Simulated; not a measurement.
# Response to strain in Ag

Take Ag in the fcc (Cu type) structure (space group Fm-3m, No. 225; a = 4.104 Å; relaxed with 0.1 eV smearing) as the base.

Strains are applied to the cell and any free atomic positions relax.

Calculations: r2SCAN (PAW, no spin-orbit coupling).

Candidates:
(a) isotropic strain +3.00 %
(b) isotropic strain +1.00 %
(c) isotropic strain +1.50 %
(d) isotropic strain +2.50 %

Notes on the quantities. energy relative to the base: free energy F.

**Question.** Order them by energy relative to the base, highest first.

**Answer.** (a) isotropic strain +3.00 % (+39 meV/atom), (d) isotropic strain +2.50 % (+28 meV/atom), (c) isotropic strain +1.50 % (+10 meV/atom), (b) isotropic strain +1.00 % (+4.8 meV/atom)

No phonon test of stability was made.
